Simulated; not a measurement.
Relaxed 54-atom cells of (Al,In)As in the zinc blende type, of low symmetry and near-random order, with the end members in the same type and cell. Left out are ordered and sheared cells and those that changed their type; one cell stands for each fraction.

These are PBE (plane waves to 420 eV, PAW) values and carry that method's errors. Spin–orbit coupling is left out; PBE gaps are too small against experiment.

```tsv
cell	fraction of In	volume (Å³/atom)
AlAs	0	23.50
Al17In10As27	0.3704	25.56
Al7In20As27	0.7407	withheld
Al5In22As27	0.8148	28.33
InAs	1	29.59
```

Problem. Fit y = y0 + (y1 − y0) x − b x (1 − x), with y0 and y1 the end rows to the rows shown by least squares, with x the second column and y the third, and predict the withheld row.

Solution. The fit gives b = 0.85, with a root-mean-square miss of 0.002 on the rows shown. At x = 0.7407 it predicts 27.85; the run gives 27.83, a miss of +0.02.
